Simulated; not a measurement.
Cubic perovskite RbZnF3, treated with PBE0 (plane waves, PAW).

Run with plane-wave cutoff 460 eV, 6×6×6 k mesh, Fermi–Dirac smearing 0.01 eV, scalar-relativistic PAW data made under PBE.

Cell (relaxed at this level):

```cif
data_F3RbZn
_chemical_formula_sum 'Rb1 Zn1 F3'
_space_group_name_H-M_alt 'P 1'
_space_group_IT_number 1
_cell_length_a 4.13525
_cell_length_b 4.13525
_cell_length_c 4.13525
_cell_angle_alpha 90.000
_cell_angle_beta 90.000
_cell_angle_gamma 90.000
loop_
_space_group_symop_operation_xyz
  'x, y, z'
loop_
_atom_site_label
_atom_site_type_symbol
_atom_site_fract_x
_atom_site_fract_y
_atom_site_fract_z
_atom_site_occupancy
Rb1 Rb 0.00000 0.00000 0.00000 1
Zn1 Zn 0.50000 0.50000 0.50000 1
F1 F 0.50000 0.00000 0.50000 1
F2 F 0.00000 0.50000 0.50000 1
F3 F 0.50000 0.50000 0.00000 1
```

**Question.** What does this level give for the bulk modulus B0, band gap, smallest direct gap on the k points sampled and pressure derivative B′ of the bulk modulus?

**Answer.** 
- bulk modulus B0 = 76.0 GPa
- band gap = 7.02 eV (on the SCF k mesh)
- smallest direct gap on the k points sampled = 8.26 eV
- pressure derivative B′ of the bulk modulus = 4.7

Spin–orbit coupling is not included.

Static lattice: no zero-point or thermal effects.

The program is a code for electronic structure.
